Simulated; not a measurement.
The structure below was relaxed with DFT with PBEsol, PAW potentials and a 420 eV plane-wave cutoff, without spin-orbit coupling.

```
ZnPt
1.0
    0.00000     2.78145     2.78145
    2.78145     0.00000     2.78145
    2.78145     2.78145     0.00000
Pt Zn
1 1
Cartesian
  1.39072   1.39072   1.39072
  0.00000   0.00000   0.00000
```

Find the space group and the Wyckoff positions.

Space group F-43m (No. 216); a = b = c = 5.5629 Å, α = β = γ = 90.00°

| atom | site | symmetry | x | y | z |
|---|---|---|---|---|---|
| Pt | 4c | -43m | 0.2500 | 0.2500 | 0.2500 |
| Zn | 4a | -43m | 0.0000 | 0.0000 | 0.0000 |

Describe the coordination.

The crystal has 8 atoms in its conventional cell. Conventional cell: a = 5.5629 Å, b = 5.5629 Å, c = 5.5629 Å, α = 90.00°, β = 90.00°, γ = 90.00°. Pt is coordinated by 4 Zn at 2.409 Å (tetrahedral). Zn is coordinated by 4 Pt at 2.409 Å (tetrahedral). (Neighbours: up to the widest gap in distance over summed covalent radii, below 1.35, at either atom.)

With Pt present, leaving out spin-orbit coupling can change the bands; the cell is a metal in this calculation. Whether these cells are dynamically stable was not tested. All final runs are without spin polarisation. The cell was made from ZnS by this change: S → Pt; the result is a hypothetical phase, not in the database extracts checked.
